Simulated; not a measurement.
Cd: pressure series

Start from Cd in the hcp (Mg type) structure (space group P6_3/mmc, No. 194).

```
CELL_PARAMETERS angstrom
      3.01593     0.00000     0.00000
     -1.50796     2.61187     0.00000
      0.00000     0.00000     5.82164
ATOMIC_POSITIONS crystal
  Cd 0.33333 0.66667 0.75000
  Cd 0.66667 0.33333 0.25000
```

Cell and atoms are relaxed at each pressure, on an 18×18×8 k-mesh. The axial ratio of hcp Cd is very sensitive to the k-mesh, so the small rise of the shortest distance between 0.7 and 1.5 GPa is probably a sampling artefact, and differences below about 1 pm shouldn't be read as physical.

All numbers come from PBE, PAW, 420 eV (no SOC), earlier PAW set.

Notes on the quantities. enthalpy: H = E + PV relative to the base's energy.

```tsv
variant	enthalpy	shortest interatomic distance
base	–	301.6 pm
pressure −2 GPa	-0.29 eV/atom	(withheld)
pressure −1 GPa	-0.15 eV/atom	302.9 pm
pressure 0.3 GPa	+0.04 eV/atom	301.2 pm
pressure 0.7 GPa	+0.10 eV/atom	300.9 pm
pressure 1.5 GPa	+0.21 eV/atom	301.5 pm
pressure 3 GPa	+0.41 eV/atom	300.5 pm
pressure 5 GPa	+0.68 eV/atom	298.0 pm
pressure 7.5 GPa	+1.00 eV/atom	(withheld)
pressure 10 GPa	+1.31 eV/atom	293.4 pm
```

**Question.** Complete the table.

**Answer.** 
- pressure −2 GPa, shortest interatomic distance: 304.6 pm
- pressure 7.5 GPa, shortest interatomic distance: 295.5 pm

Load acts through the strain it causes; cell and atoms are relaxed under it. Whether these cells are dynamically stable was not tested. Competing high-pressure phases were not computed.
